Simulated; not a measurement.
Take Ca(OH)2 (space group P-3m1, No. 164; layered) as the base.

```cif
data_H2CaO2
_chemical_formula_sum 'Ca1 H2 O2'
_space_group_name_H-M_alt 'P-3m1'
_space_group_IT_number 164
_space_group_name_Hall '-P 3 2"'
_cell_length_a 3.56116
_cell_length_b 3.56116
_cell_length_c 4.76765
_cell_angle_alpha 90.000
_cell_angle_beta 90.000
_cell_angle_gamma 120.000
loop_
_atom_site_label
_atom_site_type_symbol
_atom_site_symmetry_multiplicity
_atom_site_Wyckoff_symbol
_atom_site_fract_x
_atom_site_fract_y
_atom_site_fract_z
_atom_site_occupancy
Ca1 Ca 1 a 0.00000 0.00000 0.00000 1
H1 H 2 d 0.33333 0.66667 0.44336 1
O1 O 2 d 0.33333 0.66667 0.23881 1
```

All numbers come from Kohn–Sham DFT with the PBEsol functional, run with PAW and 420 eV plane waves, no spin-orbit coupling.

One change was made to it. Results:

```json
[
 {"quantity": "band gap", "base": "4.19 eV", "after": "3.75 eV"},
 {"quantity": "volume per atom", "base": "10.47 Å³", "after": "5.94 Å³"},
 {"quantity": "gap character", "base": "direct at Γ", "after": "indirect, L → M"}
]
```

Problem. Which change produced these results?
A. pressure −2 GPa
B. pressure 15 GPa
C. pressure 100 GPa

Solution. C, pressure 100 GPa. For comparison, the band gap in the other runs: pressure −2 GPa gives 3.86 eV; pressure 15 GPa gives 5.12 eV.

Load acts through the strain it causes; cell and atoms are relaxed under it. Whether these cells are dynamically stable was not tested. Competing high-pressure phases were not computed. No dispersion term is included in the PBEsol runs.
